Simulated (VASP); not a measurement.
## GaSb: energy against strain

GaSb (zinc blende, F-43m, 28.496 Å³/atom at zero strain, a cell slightly smaller than this level's own minimum, so that the slope there isn't zero; cube axes along x, y and z) under a strain ε along a cube axis (axis z), the other axes held. PBEsol in VASP (plane waves, PAW), 480 eV, 10×10×10 Γ-centred mesh, Methfessel-Paxton smearing 0.10 eV; ions are relaxed within the symmetry of each cell.

Here s stands for strain and y for E less E0.

```
strain (%)  E less E0 (meV/atom)
----------  --------------------
-1.50                       2.04
-1.00                       1.00
-0.50                       0.32
0.00                        0.00
0.50                        0.03
1.00                        0.41
1.50                        1.14
3.00                           ?
```

Taking a parabola for y over the 7 complete rows: Least squares gives y = -0.001 - 0.2979·s + 0.7071·s². Residuals (row less fit): 0.003, -0.004, -0.005, 0.001, 0.003, 0.002, -0.003; standard error 0.004 (degrees of freedom: 4). Twice the quadratic coefficient over the volume, 2 × 0.7071 meV × 10⁴ × 0.1602 / 28.496 Å³, is the elastic constant C11 = 80 ± 0.2 GPa.

Question: Estimate the missing y (s = 3.00); what did the run itself give?

Answer: y = -0.001 - 0.2979 × 3.0 + 0.7071 × 3.0² = 5.469 meV/atom. The calculation gives 5.43 meV/atom, 0.039 meV/atom below the prediction (0.7 % of the range of y in the table). The row lies outside the fitted rows, so this is an extrapolation. The fitted rows scatter only by rounding.

One order more doesn't follow all runs of the series either: the slope changes along it. This level leaves no gap over 0.05 eV at strain -0.50, 0.00, 0.50, 1.00, 1.50, 3.00, where the mesh may be coarse. Rows are the converged runs of the series near zero and its far end; series whose fitted rows scatter by over a few per cent of the range, as at a crossing or softening among them, aren't shown in this form. Most that stay on the fit to the last digits aren't either.
